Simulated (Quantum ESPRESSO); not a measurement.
Worked example: self-consistent single point of Ti3Nb (Amm2, 4 atoms in the cell) in Quantum ESPRESSO

Method of the run: LDA (PW92), PseudoDojo standard norm-conserving (LDA) pseudopotentials (plane waves; Quantum ESPRESSO 7.5).

The input file:

```fortran
&control
 calculation = 'scf',
 prefix = 'scf',
 outdir = './out',
 pseudo_dir = './',
 tprnfor = .true.,
 tstress = .true.,
/
&system
 ibrav = 0,
 nat = 4,
 ntyp = 2,
 ecutwfc = 85,
 occupations = 'smearing',
 smearing = 'fd',
 degauss = 0.0073499,
/
&electrons
 conv_thr = 1.0e-11,
/
ATOMIC_SPECIES
Ti    47.8670  Ti.upf
Nb    92.9064  Nb.upf
ATOMIC_POSITIONS crystal
Ti    0.00000000    0.18267000    0.18267000
Ti    0.24845000    0.79134000    0.79134000
Ti    0.75155000    0.79134000    0.79134000
Nb    0.50000000    0.23464000    0.23464000
K_POINTS automatic
3 10 10  0 0 0
CELL_PARAMETERS angstrom
   9.04699000     0.00000000     0.00000000
   0.00000000     1.60600500     2.41039500
   0.00000000    -1.60600500     2.41039500
```

The program printed (abridged):

```
     Message from routine setup:
     using ibrav=0 with symmetry is DISCOURAGED, use correct ibrav instead
     G-vector sticks info
     --------------------
     sticks:   dense  smooth     PW     G-vecs:    dense   smooth      PW
     Sum        2533    2533    759                49999    49999    8357

     bravais-lattice index     =            0
     lattice parameter (alat)  =      17.0963  a.u.
     unit-cell volume          =     472.6785 (a.u.)^3
     number of atoms/cell      =            4
     number of atomic types    =            2
     number of electrons       =        49.00
     number of Kohn-Sham states=           30
     kinetic-energy cutoff     =      85.0000  Ry
     charge density cutoff     =     340.0000  Ry
     scf convergence threshold =      1.0E-11
     mixing beta               =       0.7000
     number of iterations used =            8  plain     mixing
     Exchange-correlation= SLA  PW   NOGX NOGC
                           (   1   4   0   0   0   0   0)

     crystal axes: (cart. coord. in units of alat)
               a(1) = (   1.000000   0.000000   0.000000 )
               a(2) = (   0.000000   0.177518   0.266431 )
               a(3) = (   0.000000  -0.177518   0.266431 )

     reciprocal axes: (cart. coord. in units 2 pi/alat)
               b(1) = (  1.000000  0.000000 -0.000000 )
               b(2) = ( -0.000000  2.816613  1.876661 )
               b(3) = (  0.000000 -2.816613  1.876661 )

     ./Ti.upf
     Pseudo is Norm-conserving + core correction, Zval = 12.0
     Using radial grid of 1568 points,  6 beta functions with:

     ./Nb.upf
     Pseudo is Norm-conserving + core correction, Zval = 13.0
     Using radial grid of 1640 points,  6 beta functions with:

     atomic species   valence    mass     pseudopotential
     Ti               12.00    47.86700     Ti( 1.00)
     Nb               13.00    92.90640     Nb( 1.00)

      4 Sym. Ops. (no inversion) found

   Cartesian axes

     site n.     atom                  positions (alat units)
         1        Ti     tau(   1) = (   0.0000000   0.0000000   0.0973378  )
         2        Ti     tau(   2) = (   0.2484500   0.0000000   0.4216744  )
         3        Ti     tau(   3) = (   0.7515500   0.0000000   0.4216744  )
         4        Nb     tau(   4) = (   0.5000000   0.0000000   0.1250306  )

     number of k points=    62  Fermi-Dirac smearing, width (Ry)=  0.0073
                       cart. coord. in units 2pi/alat
        k(    1) = (   0.0000000   0.0000000   0.0000000), wk =   0.0066667
        k(    2) = (   0.0000000  -0.2816613   0.1876661), wk =   0.0266667
        k(    3) = (   0.0000000  -0.5633227   0.3753323), wk =   0.0266667
   [... 59 lines left out ...]

     Dense  grid:    49999 G-vectors     FFT dimensions: ( 108,  36,  36)

     Initial potential from superposition of free atoms

     starting charge      48.9941, renormalised to      49.0000

     Self-consistent Calculation

     iteration #  1     ecut=    85.00 Ry     beta= 0.70
     Davidson diagonalization with overlap
     ethr =  1.00E-02,  avg # of iterations =  2.8

     total energy              =    -479.72652065 Ry
     estimated scf accuracy    <       1.28523133 Ry

     iteration #  2     ecut=    85.00 Ry     beta= 0.70
     Davidson diagonalization with overlap
     ethr =  2.62E-03,  avg # of iterations =  8.3

     total energy              =    -476.96281034 Ry
     estimated scf accuracy    <      85.65026578 Ry

     iteration #  3     ecut=    85.00 Ry     beta= 0.70
     Davidson diagonalization with overlap
     ethr =  2.62E-03,  avg # of iterations =  9.3

     total energy              =    -480.65587853 Ry
     estimated scf accuracy    <       0.75495828 Ry

   [... 18 blocks of this kind left out ...]

     iteration # 22     ecut=    85.00 Ry     beta= 0.70
     Davidson diagonalization with overlap
     ethr =  1.00E-13,  avg # of iterations =  5.8

     total energy              =    -480.75280416 Ry
     estimated scf accuracy    <          2.8E-11 Ry

     iteration # 23     ecut=    85.00 Ry     beta= 0.70
     Davidson diagonalization with overlap
     ethr =  1.00E-13,  avg # of iterations =  1.0

     End of self-consistent calculation

          k = 0.0000 0.0000 0.0000 (  6219 PWs)   bands (ev):

   -41.8253 -41.7504 -41.7059 -40.0028 -18.6751 -18.3543 -18.2060 -18.1392
   -18.1217 -18.0733 -18.0589 -18.0496 -18.0285 -16.1307 -15.6957 -15.5391
     8.2268  10.0635  10.3193  11.3263  13.4507  14.2786  14.3303  14.4168
    14.7042  14.9092  15.0752  15.1861  15.7122  15.7299

          k = 0.0000-0.2817 0.1877 (  6216 PWs)   bands (ev):

   -41.8172 -41.7449 -41.7028 -39.9919 -18.6574 -18.3698 -18.2171 -18.1994
   -18.0987 -18.0945 -18.0840 -18.0666 -18.0384 -16.1215 -15.7556 -15.5796
     8.4956  10.3234  10.5138  11.5343  13.4210  14.0203  14.1845  14.3975
    14.5695  14.8868  15.0237  15.3275  15.3740  15.7479

   [... 60 blocks of this kind left out ...]

     the Fermi energy is    14.1687 ev

!    total energy              =    -480.75280416 Ry
     estimated scf accuracy    <          7.9E-12 Ry
     smearing contrib. (-TS)   =      -0.01565091 Ry
     internal energy E=F+TS    =    -480.73715325 Ry

     The total energy is F=E-TS. E is the sum of the following terms:
     one-electron contribution =    -137.60040349 Ry
     hartree contribution      =      87.81323930 Ry
     xc contribution           =     -77.79334544 Ry
     ewald contribution        =    -353.15664362 Ry

     convergence has been achieved in  23 iterations

     Forces acting on atoms (cartesian axes, Ry/au):

     atom    1 type  1   force =     0.00000000    0.00000000   -0.00084651
     atom    2 type  1   force =     0.00166504    0.00000000   -0.00233023
     atom    3 type  1   force =    -0.00166504    0.00000000   -0.00233023
     atom    4 type  2   force =     0.00000000    0.00000000    0.00550697

     Total force =     0.006888     Total SCF correction =     0.000004

          total   stress  (Ry/bohr**3)                   (kbar)     P=      -86.28
  -0.00058141   0.00000000   0.00000000          -85.53        0.00        0.00
   0.00000000  -0.00055145   0.00000000            0.00      -81.12        0.00
   0.00000000   0.00000000  -0.00062672            0.00        0.00      -92.19

   JOB DONE.
```

The run converged in 23 iterations.

The starting cell comes from a database of computed structures (which also holds hypothetical and non-ambient phases and stackings), without a prior relaxation at this level. Spin polarisation is off. With a pressure of about -9 GPa the cell is away from its equilibrium volume at this level.

Cost on one core of a shared machine: roughly 4 min.
